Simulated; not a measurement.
**What In on a Cd site, symmetric start does to CdO**

Consider a 16-atom supercell of CdO in the rock salt structure (space group Fm-3m, No. 225; a = 4.706 Å) at its relaxed geometry.

One thing is altered: one Cd atom is replaced by In, atoms relaxed at fixed cell.

Computed with r2SCAN, PAW, 500 eV (spin-orbit coupling left out). Settings: 5×5×5 k-points, 0.05 eV Fermi–Dirac smearing.

| quantity | base | changed | shift |
|---|---|---|---|
| pressure | 0.0 GPa | 1.7 GPa | +1.7 GPa |
| energy gained by relaxation | – | 0.24 eV | – |
| largest displacement of a host atom from its site in the perfect cell | – | 0.10 Å | – |
| mean distance from the defect site to its nearest host atoms | 2.35 Å | 2.25 Å | -0.10 Å |

Cost of the whole job for the changed cell (relaxation, final SCF and bands): around 3 core-minutes (rough).

In so small a cell the defect repeats every few ångströms: this is an ordered compound, not a dilute defect. A case with no gap was solved on a k-mesh chosen for an insulator, which is coarse for it. The defect started on the symmetric site and kept its symmetry, so it may sit on a saddle. All final runs are without spin polarisation. The defect cell is not spin-polarised.
